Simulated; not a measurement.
Functionals compared on N on the 1x1 (111) surface of fcc Ag, one in a 2x2 cell, started at the site 'hollow Ag-Ag-Ag over Ag at depth 4.7 Å', in the program (plane waves, PAW). The structure was relaxed with PBE; the other rows are single points on it, each with its references at the same level. Cutoff 420 eV (500 eV for r2SCAN).

Slab: 17 atoms, 7.1 Å thick at the start under the adsorbate (thin: gaps and levels are the slab's own); k 6x6x1, smearing 0.1 eV, dipole-corrected; 8 atoms held, the rest relaxed; symmetry of the start imposed; spin-polarised, no spin-orbit, no U, no dispersion correction. The starting moment vanished. At the end it is bonded to 3 Ag. In PBE it is, or lies within 0.03 eV of, the lowest of the starts that converged. These notes are the PBE run's. r2SCAN: The program's check for a lower electronic state was not made. Adsorption energies are against ½ N2(g). A negative adsorption energy means that the adsorbate is more stable on the surface than in its reference.

```json
[
 {"functional": "PBE", "adsorption energy (eV)": "3.03", "work function of the top face (eV)": "5.55", "change of the work function (eV)": "1.11", "magnetic moment of the cell (μB)": "0.00", "rough cost of the single point": "–"},
 {"functional": "RPBE", "adsorption energy (eV)": "?", "work function of the top face (eV)": "?", "change of the work function (eV)": "?", "magnetic moment of the cell (μB)": "0.00", "rough cost of the single point": "around 6 core-minutes (rough)"},
 {"functional": "r2SCAN", "adsorption energy (eV)": "3.01", "work function of the top face (eV)": "5.62", "change of the work function (eV)": "1.21", "magnetic moment of the cell (μB)": "0.03", "rough cost of the single point": "around 21 core-minutes (rough)"}
]
```

Fill in the missing entries.


- RPBE, adsorption energy (eV): 3.30
- RPBE, work function of the top face (eV): 5.38
- RPBE, change of the work function (eV): 1.13

The program is a code for electronic structure.
